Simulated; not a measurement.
These are PBE (plane waves to 420 eV, PAW) values and carry that method's errors.

Plane-averaged electrostatic potential energy along the normal, in eV from the Fermi level, for O on the 1x1 (111) surface of fcc Al, one in a 2x1 cell, started at the site 'hollow Al-Al-Al over Al at depth 2.3 Å':

```tsv
z (Å)	V (eV)
5.30	3.86
5.59	3.86
5.89	3.86
6.18	3.86
6.48	3.85
6.77	3.83
7.07	3.81
7.36	3.74
7.66	3.61
7.95	3.33
8.24	2.73
8.54	1.52
8.83	-0.92
9.13	-4.77
9.42	-6.92
9.72	-7.34
10.01	-7.22
10.31	-5.89
10.60	-2.53
10.89	-0.54
11.19	-1.62
11.48	-5.04
11.78	-7.04
12.07	-7.45
12.37	-7.23
12.66	-5.73
12.96	-2.38
13.25	-0.85
13.54	-2.68
13.84	-5.97
14.13	-7.29
14.43	-7.44
14.72	-6.93
15.02	-4.69
15.31	-1.34
15.61	-0.54
15.90	-2.66
16.19	-5.90
16.49	-7.48
16.78	-7.90
17.08	-9.31
17.37	-9.00
17.67	-5.40
17.96	-0.91
18.26	2.42
18.55	3.41
18.84	3.80
19.14	3.95
19.43	4.01
19.73	4.04
20.02	4.05
20.32	4.05
20.61	4.06
20.91	4.06
21.20	4.06
21.49	4.06
21.79	4.06
```

Slab: 9 atoms, 7.0 Å thick at the start under the adsorbate (thin: gaps and levels are the slab's own); k 6x12x1, smearing 0.1 eV, dipole-corrected; 4 atoms held, the rest relaxed; start symmetry kept, larger cells not searched; spin-polarised, no spin-orbit, no U, no dispersion correction. The starting moment vanished. In the relaxation the top Al layer slid about 1.6 Å sideways together with the O, which leaves a stacking fault (hcp-like instead of fcc) under the surface. At the end the O is bonded to 3 Al. In PBE this state lies 0.08 eV over the lowest of the starts that converged ('hollow Al-Al-Al over Al at depth 4.6 Å').

The vacuum level lies 4.06 eV above the Fermi level over the top face and 3.86 eV above it under the bottom face.
